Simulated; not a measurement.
Start of a relaxation of Hf-slab on WSe2 (a run towards one local minimum of the spacing) (WSe2 trigonal-prismatic (1H); facing atoms over hollows or bridges; layers strained to one cell):

```xyz
7
Lattice="3.2855 0.0000 0.0000 -1.6427 2.8453 0.0000 0.0000 0.0000 31.7600" Properties=species:S:1:pos:R:3 pbc="T T T"
Se     1.6427     0.9484     9.0000
W      0.0000     1.8969    10.6800
Se     1.6427     0.9484    12.3600
Hf     0.0000     0.0000    15.2600
Hf     0.0000     1.8969    17.7600
Hf     0.0000     0.0000    20.2600
Hf     0.0000     1.8969    22.7600
```

Level of theory: PBE+D3(BJ) (plane waves to 420 eV, PAW). No spin–orbit coupling. Its k-point mesh 15×15×1, Fermi–Dirac width 0.05 eV. A dipole correction is on.

Held fixed: the whole cell; x and y of atoms 6, 7 are held; free forces relaxed under 0.012 eV/Å.

Question: What does it relax into, and how much energy is released?

Answer: The energy falls by 0.336 eV, and the end has space group P3m1, which the start had and the run cannot lower; the largest move of an atom within the cell is 0.483 Å (Se3).

```xyz
7
Lattice="3.2855 0.0000 0.0000 -1.6427 2.8453 0.0000 0.0000 0.0000 31.7600" Properties=species:S:1:pos:R:3 pbc="T T T"
Se     1.6427     0.9484     9.3428
W      0.0000     1.8969    11.0109
Se     1.6427     0.9484    12.8435
Hf     0.0000     0.0000    15.1016
Hf     0.0000     1.8969    17.4419
Hf     0.0000     0.0000    20.0137
Hf     0.0000     1.8969    22.3256
```
